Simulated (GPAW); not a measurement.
A working GPAW input for BaF2 (P6_3/mmc, 6 atoms in the cell) (DFT LDA (Perdew-Wang 92), plane waves, GPAW PAW datasets LDA (gpaw-data 1.0.1)):

```python
from ase import Atoms
from ase.units import GPa
from gpaw import GPAW

atoms = Atoms(['Ba', 'Ba', 'F', 'F', 'F', 'F'],
              cell=[[4.455390, 0.000000, 0.000000],
                    [-2.227695, 3.858481, 0.000000],
                    [0.000000, 0.000000, 6.216670]],
              positions=[[-0.000002, 2.572322, 1.554167],
                         [2.227697, 1.286159, 4.662502],
                         [0.000000, 0.000000, 3.108335],
                         [0.000000, 0.000000, 0.000000],
                         [2.227697, 1.286159, 1.554167],
                         [-0.000002, 2.572322, 4.662502]],
              pbc=True)

calc = GPAW(mode={'name': 'pw', 'ecut': 900},
            xc='LDA',
            kpts={'size': (6, 6, 3), 'gamma': True},
            occupations={'name': 'fixed-uniform'},
            nbands=-4,
            convergence={'forces': 0.001, 'bands': -2},
            symmetry={'symmorphic': False, 'tolerance': 0.0005},
            maxiter=150,
            txt='-')

atoms.calc = calc

energy = atoms.get_potential_energy()
print('Energy (eV):', round(energy, 6))
forces = atoms.get_forces()
print('Forces (eV/Ang):')
print(forces.round(5))
stress = atoms.get_stress()
print('Stress (GPa, Voigt):', (stress / GPa).round(4))
```

The run converged in 51 iterations: free energy E − TS (from the program's reference atoms) -36.5555 eV; top of the valence band (on the code's own zero) 3.31 eV; gap on the k-point mesh 5.65 eV. Each of these slips is then made, one at a time:

(1)
```diff
-calc = GPAW(mode={'name': 'pw', 'ecut': 900},
+calc = GPAW(mode={'name': 'pw', 'ecut': 150},
```

(2)
```diff
-            maxiter=150,
+            maxiter=5,
```

Problem. What happens in each case?

Solution. 
(1) A basis or grid far too coarse for these potentials. The run converged in 46 iterations without an error; against the sound input the free energy rises by 45.8 eV/atom and the gap on the mesh goes from 5.648 to 2.119 eV.

(2) An iteration limit that is too low. The run ended unconverged after 5 iterations, with the message: gpaw.KohnShamConvergenceError: Did not converge! See text output for help..

The starting cell comes from a database of computed structures (which also holds hypothetical and non-ambient phases and stackings), without a prior relaxation at this level.

Left out of this page: 4 runs of the series outside the window shown, repeating another row's setting, or not comparable; 1 run of the series held back from this collection.
